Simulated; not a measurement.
# PBE against r2SCAN: BN, 4 layers

Start from BN in the wurtzite structure (space group P6_3mc, No. 186; a = 2.555 Å, c = 4.225 Å). Axes: x lies along a and z along c of the hexagonal cell.

(Cell as relaxed with PBE.)

Levels (PAW): PBE (420 eV, no spin-orbit coupling); r2SCAN (500 eV, spin-orbit coupling left out).

Each level relaxes its own structure.

```csv
base,PBE,r2SCAN
volume per atom,5.97 Å³,5.90 Å³
lattice parameter a,2.555 Å,2.544 Å
band gap,5.23 eV,5.75 eV
```

One thing is altered: a free-standing slab of 4 layers (16 atoms, 4 a layer) is cut normal to the y axis, with 15 Å of vacuum and the in-plane cell held at bulk.

```csv
quantity,PBE,r2SCAN
shortest interatomic distance,1.394 Å,(withheld)
band gap,3.76 eV,(withheld)
gap character,"indirect, Γ → X–U (83 % along)",(withheld)
```

Question: What does r2SCAN give?

Answer: 
- shortest interatomic distance, r2SCAN: 1.389 Å
- band gap, r2SCAN: 4.29 eV
- gap character, r2SCAN: indirect, Γ → X–U (83 % along)

PBE's shortest interatomic distance lies 0.005 Å above r2SCAN's (0.4 %); PBE's band gap lies 0.536 eV below r2SCAN's; the two agree on the gap character. Neither level is exact; r2SCAN is the comparison here, not a measurement.

Whether these cells are dynamically stable was not tested. k-point labels follow each cell's own Brillouin zone.
